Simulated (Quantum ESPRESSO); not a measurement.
**One base run on YB₄ (P4/mbm, 20 atoms in the cell) and variants with the functional, pseudopotentials and both cutoffs moved together**

```yaml
crystal:
  lattice:
    - [7.02242, 0.00000, 0.00000]
    - [0.00000, 7.02242, 0.00000]
    - [0.00000, 0.00000, 3.97274]
  atoms:
    - { symbol: Y, position: [0.68230, 0.18230, 0.00000] }
    - { symbol: Y, position: [0.31770, 0.81770, 0.00000] }
    - { symbol: Y, position: [0.81770, 0.68230, 0.00000] }
    - { symbol: Y, position: [0.18230, 0.31770, 0.00000] }
    - { symbol: B, position: [0.46170, 0.32422, 0.50000] }
    - { symbol: B, position: [0.53830, 0.67578, 0.50000] }
    - { symbol: B, position: [0.67578, 0.46170, 0.50000] }
    - { symbol: B, position: [0.32422, 0.53830, 0.50000] }
    - { symbol: B, position: [0.96170, 0.17578, 0.50000] }
    - { symbol: B, position: [0.03830, 0.82422, 0.50000] }
    - { symbol: B, position: [0.17578, 0.03830, 0.50000] }
    - { symbol: B, position: [0.82422, 0.96170, 0.50000] }
    - { symbol: B, position: [0.00000, 0.00000, 0.20303] }
    - { symbol: B, position: [0.00000, 0.00000, 0.79697] }
    - { symbol: B, position: [0.50000, 0.50000, 0.79697] }
    - { symbol: B, position: [0.50000, 0.50000, 0.20303] }
    - { symbol: B, position: [0.08717, 0.58717, 0.50000] }
    - { symbol: B, position: [0.91283, 0.41283, 0.50000] }
    - { symbol: B, position: [0.41283, 0.08717, 0.50000] }
    - { symbol: B, position: [0.58717, 0.91283, 0.50000] }
```

Base run A: Quantum ESPRESSO with LDA (PZ), GBRV 1.5 ultrasoft (LDA) pseudopotentials, self-consistent single point.

Its settings: ecutwfc = 40 Ry; ecutrho = 320 Ry; occupations = smearing; smearing = mp; degauss = 0.0147 Ry; potentials = {Y: y_lda_v1.4.uspp.F.UPF, B: b_lda_v1.4.uspp.F.UPF}; K_POINTS = automatic 4 4 7 0 0 0; conv_thr = 1e-10 Ry.

The starting cell comes from a database of computed structures (which also holds hypothetical and non-ambient phases and stackings), without a prior relaxation at this level. Its lattice was rescaled by a random factor within 2.5 % of one.

Absolute energies have different zeros for different potentials, functionals, Hubbard and dispersion terms and are not compared across them.

Run A gave: pressure (GPa) -1.05; largest force (eV/Å) 0.080.

Runs:
- B: ecutwfc: 40 Ry → 50 Ry; ecutrho: 320 Ry → 400 Ry; pseudopotentials: {Y: y_lda_v1.4.uspp.F.UPF, B: b_lda_v1.4.uspp.F.UPF} → {Y: Y_pbe_v1.uspp.F.UPF, B: B_pbe_v1.01.uspp.F.UPF}; input_dft: default → wc [Wu-Cohen GGA]
- C: ecutwfc: 40 Ry → 50 Ry; ecutrho: 320 Ry → 400 Ry; pseudopotentials: {Y: y_lda_v1.4.uspp.F.UPF, B: b_lda_v1.4.uspp.F.UPF} → {Y: Y_pbe_v1.uspp.F.UPF, B: B_pbe_v1.01.uspp.F.UPF}; input_dft: default → vdw-df [vdW-DF]

What does run B change against A?

The pressure goes from -1.05 to 2.65 GPa and the largest force goes from 0.080 to 0.214 eV/Å.

What does run C change against A?

The pressure goes from -1.05 to 10.26 GPa and the largest force goes from 0.080 to 0.289 eV/Å.

```
run  pressure (GPa)  largest force (eV/Å)
---  --------------  --------------------
A             -1.05                 0.080
B              2.65                 0.214
C             10.26                 0.289
```

Left out of this page: 2 runs of the series held back from this collection.
